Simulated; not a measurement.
DFT, PBE, plane waves, the program's default PAW files: bcc Li, atoms displaced (Li128), 128 atoms. Basis and mesh were picked for this test and aren't claimed converged.

```yaml
cell: 14.04, 14.04, 14.04 Å; 90, 90, 90°
distance_to_the_nearest_atom: 2.93 to 3.03 Å
task: single point
k mesh: 2×2×2
hamiltonian.xc: pbe
kind_of_files: paw
scf.occupations.method: fermi_dirac
scf.occupations.width: 0.1 eV
output.forces: true
memory maximum (--max-ram): 200GiB
accuracy: medium (default)
basis.precision: auto (default)
basis.xc_grid: 2 (default)
scf.mixing.algorithm: auto (default)
scf.mixing.preconditioner: auto (default)
scf.convergence.dr2_threshold: 1e-06 (default)
scf.lower_state_search: light (default)
k-points after symmetry: 8
bands_at_the_start: 320
electrons: 384
plane waves at Γ: 54339
cutoff (eV): 420
FFT grid: 96×96×96
symmetry_operations: 1
```

It runs on a single node (Arm Neoverse V2, 96 cores on 1 socket, no SMT, 1 L3 cache group).

Times are wall-clock medians of two to five runs, from launch to exit, with nothing else on the machine. Unless noted, each process is bound to its own block of adjacent cores. The times hold for this build (release build for Arm (Neoverse V2), one process with threads). Scratch files lie in a memory file system.

All on 88 threads. Base settings, kept where nothing else is said: scf.eigensolver.kind = auto (default), scf.eigensolver.cushion = auto (default), scf.eigensolver.mixed_precision = false (default) (scf.eigensolver.max_subspace_factor not set). The settings tried:
- scf.eigensolver.kind = davidson
- scf.eigensolver.kind = davidson, scf.eigensolver.mixed_precision = true
- scf.eigensolver.kind = davidson, scf.eigensolver.max_subspace_factor = 2
- scf.eigensolver.kind = davidson, scf.eigensolver.max_subspace_factor = 6
- scf.eigensolver.mixed_precision = true
- scf.eigensolver.kind = davidson, scf.eigensolver.cushion = true
- the base settings

**Question.** Name the extremes: fewest applications of H to a band, shortest time, and any that don't converge.

**Answer.** Fewest applications of H to a band: the base settings (32787). Shortest time: the base settings, 8.6 s. No count from: scf.eigensolver.kind = davidson, scf.eigensolver.mixed_precision = true (unfinished when stopped at the time that we allowed, 69 s); scf.eigensolver.mixed_precision = true (unfinished when stopped at the time that we allowed, 69 s). All the others converged. In the base run the program took: scf.mixing.algorithm MSR1, scf.mixing.preconditioner Kerker, scf.eigensolver.kind band_cg, --slots 7, --kpoint-pools 1.

```json
[
 {"setting": "the base settings", "applications of H to a band": "32787", "SCF iterations": "6", "wall time": "8.6 s"},
 {"setting": "scf.eigensolver.kind = davidson", "applications of H to a band": "57504", "SCF iterations": "6", "wall time": "22 s"},
 {"setting": "scf.eigensolver.kind = davidson, scf.eigensolver.max_subspace_factor = 6", "applications of H to a band": "57323", "SCF iterations": "6", "wall time": "22 s"},
 {"setting": "scf.eigensolver.kind = davidson, scf.eigensolver.cushion = true", "applications of H to a band": "60752", "SCF iterations": "6", "wall time": "24 s"},
 {"setting": "scf.eigensolver.kind = davidson, scf.eigensolver.max_subspace_factor = 2", "applications of H to a band": "71033", "SCF iterations": "6", "wall time": "25 s"}
]
```

6 planned settings were not run, for want of time.

Keys are those of the program.
